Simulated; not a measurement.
Several settings converged on MoPt2 (Immm, 3 atoms in the cell)

```
MoPt2
1.0
   -1.38564     1.99198     4.17727
    1.38564    -1.99198     4.17727
    1.38564     1.99198    -4.17727
Mo Pt
1 2
Cartesian
  0.00000   0.00000   0.00000
  0.00000   0.00000   5.54190
  0.00000   0.00000   2.81264
```

Base method: LDA (PW92), default PAW files made with PBE (plane waves).

Base settings: basis.ecutwfc = 420 eV; kpoints.mp_grid.grid = 12 12 12; hamiltonian.xc = lda; hamiltonian.pseudopotentials = {kind: paw} (the program's default PAW files); scf.occupations.method = gaussian; scf.occupations.width = 0.1 eV.

Core times come from one kind of shared machine, to one figure; runs under 30 s give none.

**Zone-centre phonons against the cutoff**

In this ladder: phonons.method = dfpt.

The mesh stays at the base's, so the ladder's end is converged at best in this setting alone.

Frequencies are those of the unrelaxed cell, without the LO-TO term of polar crystals.

Only quantities that move along the ladder and can be compared are tabulated.

| basis.ecutwfc | highest zone-centre frequency (cm⁻¹) | lowest optical frequency (cm⁻¹) |
|---|---|---|
| 210 eV | 100.9 | 41.0 |
| 250 eV | 189.8 | 112.9 |
| 295 eV | 170.4 | 100.4 |
| 420 eV | 167.4 | 98.9 |
| 505 eV | 167.4 | 98.9 |

Coarsest basis.ecutwfc that holds the highest zone-centre frequency within 5 cm⁻¹ of the last step, with all finer ones: 295 eV; the step before is off by 22 cm⁻¹.

Coarsest basis.ecutwfc that holds the lowest optical frequency within 5 cm⁻¹ of the last step, with all finer ones: 295 eV; the step before is off by 14 cm⁻¹.

**Zone-centre phonons against the mesh**

In this ladder: phonons.method = dfpt.

Frequencies are those of the unrelaxed cell, without the LO-TO term of polar crystals.

Only quantities that move along the ladder and can be compared are tabulated.

| kpoints.mp_grid.grid | highest zone-centre frequency (cm⁻¹) | lowest optical frequency (cm⁻¹) | core time / last (rough) |
|---|---|---|---|
| 4 4 4 | 171.0 | 99.8 | – |
| 6 6 6 | 169.5 | 104.9 | 0.03 |
| 9 9 9 | 165.2 | 99.9 | 0.08 |
| 11 11 11 | 167.6 | 99.7 | 0.1 |
| 17 17 17 | 166.6 | 100.4 | 1 |

Coarsest kpoints.mp_grid.grid that holds the lowest optical frequency within 2 cm⁻¹ of the last step, with all finer ones: 9 9 9, at about 0.08 of the last step's time; the step before is off by 4.5 cm⁻¹.

Coarsest kpoints.mp_grid.grid that holds the highest zone-centre frequency within 2 cm⁻¹: not settled: the last two steps still differ by 1.0 cm⁻¹, about half the tolerance, so the ladder does not show it.

**The force threshold of a relaxation**

On MoPt₂ (Imm2, 3 atoms in the cell): one atom moved by 0.15 angstrom.

In this ladder: relax = atoms.

The mesh stays at the base's, so the ladder's end is converged at best in this setting alone.

Only quantities that move along the ladder and can be compared are tabulated.

| relax.f_tol | largest force left (eV/Å) | relaxation steps | core time / last (rough) |
|---|---|---|---|
| 0.2 eV/Å | 0.0573 | 3 | 0.4 |
| 0.05 eV/Å | 0.0478 | 3 | 0.5 |
| 0.02 eV/Å | 0.0010 | 4 | 0.5 |
| 0.001 eV/Å | 0.0004 | 8 | 1 |

The threshold itself bounds the largest force left, so this table shows what a tighter threshold costs in steps, not how well the relaxed structure is converged.

On the base run: the starting cell comes from a database of computed structures (which also holds hypothetical and non-ambient phases and stackings), without a prior relaxation at this level. Its lattice was rescaled by up to half a per cent. Spin polarisation is off. In the base run, with a pressure of about -14 GPa the cell is away from its equilibrium volume at this level.

Keys are those of the program.
